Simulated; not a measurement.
DFT, PBE, plane waves, the program's default PAW files: SrIF (from the phase in space group 129, mp-23046) (F2Sr2I2), 6 atoms. Basis and mesh were picked for this test and aren't claimed converged.

```yaml
cell: 4.28, 4.28, 8.98 Å; 90, 90, 90°
task: single point
k mesh: 6×6×4
hamiltonian.xc: pbe
kind_of_files: paw
scf.occupations.method: fermi_dirac
scf.occupations.width: 0.05 eV
output.forces: true
binding of workers (--pin): off
k-point pools (--kpoint-pools): 1
memory maximum (--max-ram): 8GiB
accuracy: medium (default)
basis.precision: auto (default)
basis.xc_grid: 2 (default)
scf.mixing.algorithm: auto (default)
scf.mixing.preconditioner: auto (default)
scf.convergence.dr2_threshold: 1.64178e-07 (default)
scf.lower_state_search: light (default)
k-points after symmetry: 30
bands_at_the_start: 40
electrons: 68
plane waves at Γ: 3183
cutoff (eV): 420
FFT grid: 30×30×64
symmetry_operations: 16
```

One run each.

All on 4 threads. Base settings, kept where nothing else is said: scf.eigensolver.kind = auto (default), scf.eigensolver.mixed_precision = false (default), scf.eigensolver.cushion = auto (default), scf.eigensolver.full_accuracy = false (default), scf.algorithm = auto (default) (scf.eigensolver.max_subspace_factor, scf.eigensolver.real_solve not set). The settings tried:
- scf.eigensolver.full_accuracy = true
- scf.eigensolver.real_solve = false
- the base settings
- scf.eigensolver.mixed_precision = true
- scf.eigensolver.kind = davidson, scf.eigensolver.max_subspace_factor = 2
- scf.eigensolver.kind = davidson, scf.eigensolver.cushion = true
- scf.eigensolver.kind = davidson, scf.eigensolver.mixed_precision = true
- scf.algorithm = direct_min
- scf.eigensolver.kind = davidson, scf.eigensolver.max_subspace_factor = 6
- scf.eigensolver.kind = davidson
- scf.algorithm = density_mixing

Name the extremes by applications of H to a band: fewest, most, and any that don't converge.

Fewest applications of H to a band, with those close behind: scf.eigensolver.real_solve = false (22348); the base settings (22675); scf.algorithm = density_mixing (22675). Most among those that reach the base run's result: scf.algorithm = direct_min (53826). All converged.

```
setting                                                                   applications of H to a band  SCF iterations (all cycles of the run, searches included)        end
------------------------------------------------------------------------  ---------------------------  ---------------------------------------------------------  ---------
scf.eigensolver.real_solve = false                                                              22348                                                          7  converged
the base settings                                                                               22675                                                          7  converged
scf.algorithm = density_mixing                                                                  22675                                                          7  converged
scf.eigensolver.kind = davidson, scf.eigensolver.max_subspace_factor = 6                        27268                                                          6  converged
scf.eigensolver.kind = davidson, scf.eigensolver.mixed_precision = true                         28145                                                          6  converged
scf.eigensolver.mixed_precision = true                                                          28145                                                          6  converged
scf.eigensolver.kind = davidson                                                                 28589                                                          6  converged
scf.eigensolver.kind = davidson, scf.eigensolver.cushion = true                                 29184                                                          6  converged
scf.eigensolver.kind = davidson, scf.eigensolver.max_subspace_factor = 2                        32801                                                          6  converged
scf.eigensolver.full_accuracy = true                                                            45953                                                          6  converged
scf.algorithm = direct_min                                                                      53826                                                          5  converged
```

An iteration's cost differs between solvers, so these counts don't give the time.

Keys are those of the program.
